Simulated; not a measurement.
# A computed series for Mo: alloy series

Consider Mo in the bcc (W type) structure (space group Im-3m, No. 229; a = 3.1296 Å).

The other end (x = 1) is Cr in the bcc (W type) structure (space group Im-3m, No. 229; non-magnetic): 11.14 Å³/atom, gap zero.

Cr replaces a fraction x of Mo; each row is one arrangement (x, atoms in the cell, starting space group or random), fully relaxed.

Method: PBEsol (PAW; 420 eV plane waves; scalar-relativistic without spin-orbit coupling).

| Cr fraction x | volume per atom (Å³/atom) |
|---|---|
| 0 | 15.326 |
| 0.25 (R-3m, 4 atoms) | 14.399 |
| 0.333 (P-3m1, 3 atoms) | 14.047 |
| 0.5 (Fd-3m, 4 atoms) | 13.332 |
| 0.75 (Immm, 4 atoms) | ? |
| 1 | 11.144 |

Fit V(x) = (1 − x) V(0) + x V(1) − b x(1 − x) with the ends held (b = 0 is Vegard's rule) to the rows shown and predict the withheld row.

Least squares on the printed values gives b = -0.49 Å³/atom, against 12.190 Å³/atom from the straight line alone (largest residual 0.027 Å³/atom); this predicts 12.281 Å³/atom, and the run gives 12.285 Å³/atom, 0.004 higher.

These are small ordered cells, not random alloys; other orderings at the same x differ. Stability against distortions was not tested. Seeded moments were not kept for x(Cr) = 0.25, 4 atoms, R-3m, Mo → Cr, x(Cr) = 0.333, 3 atoms, P-3m1 and x(Cr) = 0.5, 4 atoms, Fd-3m and more. The final runs are not spin-polarised. Real Cr is antiferromagnetic at low temperature and ambient pressure, an order that this cell doesn't hold.
